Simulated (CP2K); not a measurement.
Input and output of a self-consistent single point for CaF₂ (Fm-3m, 3 atoms in the cell) (CP2K).

Method of the run: PBE, GPW, DZVP-MOLOPT-SR-GTH basis, GTH-PBE potentials (GTH_POTENTIALS) (CP2K).

```
CELL_PARAMETERS angstrom
      3.80488     0.00000     0.00000
      1.90244     3.29512     0.00000
      1.90244     1.09837     3.10667
ATOMIC_POSITIONS crystal
  Ca 0.00000 0.00000 0.00000
  F  0.75000 0.75000 0.75000
  F  0.25000 0.25000 0.25000
```

Reference input (self-consistent single point, DFT PBE, GPW, DZVP-MOLOPT-SR-GTH basis, GTH-PBE potentials (GTH_POTENTIALS)): CUTOFF = 550 Ry; REL_CUTOFF = 50 Ry; KPOINTS/SCHEME = MONKHORST-PACK 11 11 11; XC_FUNCTIONAL = PBE; Ca/BASIS_SET = DZVP-MOLOPT-SR-GTH-q10; Ca/POTENTIAL = GTH-PBE-q10; F/BASIS_SET = DZVP-MOLOPT-SR-GTH-q7; F/POTENTIAL = GTH-PBE-q7; METHOD = GPW; EPS_DEFAULT = 1e-10; NGRIDS = 5; SCF_GUESS = ATOMIC. This run's input differs from it in these lines:

```diff
@@ -35,3 +35,4 @@
     &KPOINTS
-      SCHEME MONKHORST-PACK 11 11 11
+      SCHEME MONKHORST-PACK 6 6 6
+      GAMMA_CENTERED T
     &END KPOINTS
```

Output, abridged:

```
 SCF WAVEFUNCTION OPTIMIZATION

  Step     Update method      Time    Convergence         Total energy    Change
     1 NoMix/Diag. 0.20E+00      -     1.97806355       -85.5842313254 -8.56E+01
     2 Broy./Diag. 0.20E+00      -     0.04498008       -82.3826421139  3.20E+00
     3 Broy./Diag. 0.20E+00      -     0.04880371       -84.3213313212 -1.94E+00
     4 Broy./Diag. 0.20E+00      -     0.01316447       -85.4699186708 -1.15E+00
     5 Broy./Diag. 0.20E+00      -     0.00868868       -85.2918720541  1.78E-01
     6 Broy./Diag. 0.20E+00      -     0.00063952       -85.4929773901 -2.01E-01
   [... 2 lines left out ...]
     9 Broy./Diag. 0.20E+00      -     0.00027630       -85.4775174611 -5.47E-04
    10 Broy./Diag. 0.20E+00      -     0.00000464       -85.4776023090 -8.48E-05
    11 Broy./Diag. 0.20E+00      -     0.00000355       -85.4775173374  8.50E-05
    12 Broy./Diag. 0.20E+00      -     0.00000015       -85.4775248280 -7.49E-06
  *** SCF run converged in    12 steps ***

  Overlap energy of the core charge distribution:               0.00000000000000
  Self energy of the core charge distribution:               -200.95686333546368
  Core Hamiltonian energy:                                     53.55545892996867
  Hartree energy:                                              76.59770836576853
  Exchange-correlation energy:                                -14.67382878831198

  Total energy:                                               -85.47752482803847

 ENERGY| Total FORCE_EVAL ( QS ) energy [hartree]            -85.477522633645108

 FORCES| Atomic forces [hartree/bohr]
 FORCES|   Atom     x               y               z               |f|
 FORCES|      1  1.99250476E-10  1.85478891E-10  1.93582949E-10   3.34032227E-10
   [... lines left out ...]

 STRESS| Analytical stress tensor [bar]
 STRESS|                        x                   y                   z
 STRESS|      x        8.54029065303E+04   2.93536931457E+02   2.07561974734E+02
 STRESS|      y        2.93536931457E+02   8.50635313446E+04   1.19828221903E+02
 STRESS|      z        2.07561974734E+02   1.19828221903E+02   8.49787459717E+04
 STRESS| 1/3 Trace                                             8.51483946155E+04
```

The run converged in 12 iterations. Against the reference run the free energy stays essentially unchanged (within 1 meV/atom), the pressure stays at 8.51 GPa and the gap on the mesh goes from 7.619 to 7.606 eV.

The starting cell comes from a database of computed structures (which also holds hypothetical and non-ambient phases and stackings), without a prior relaxation at this level. Its lattice was rescaled by a random factor within 2.5 % of one. Values carry the incompleteness of an atom-centred basis. With a pressure of about 9 GPa the cell is away from its equilibrium volume at this level.
